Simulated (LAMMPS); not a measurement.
System: a symmetric tilt boundary about [001] in Ni (fcc), boundary plane (810) of one grain on (8-10) of the other.

Level of theory: classical force field (static), pair style eam/alloy, file NiAlH_jea.eam.alloy (LAMMPS).

| Property | Result |
|---|---|
| boundary energy (lowest found) | 1.02 J/m² |
| excess volume | 0.26 Å |
| Σ | 65 |
| rotation about the axis | 14.25 ° |
| disorientation (full cubic symmetry) | 14.25 ° |
| largest excess energy of an atom | 0.43 eV |
| lattice constant at 0 K | 3.520 Å |
| strongest segregation energy of Al (against a site inside a grain; negative favours the boundary) | -0.16 eV |
| cost | roughly 100 core-seconds |

Potential: file NiAlH_jea.eam.alloy of the LAMMPS distribution; its header cites Moody and Baskes, Modell Sim Mater Sci Eng, 3, 289-307 (1995).
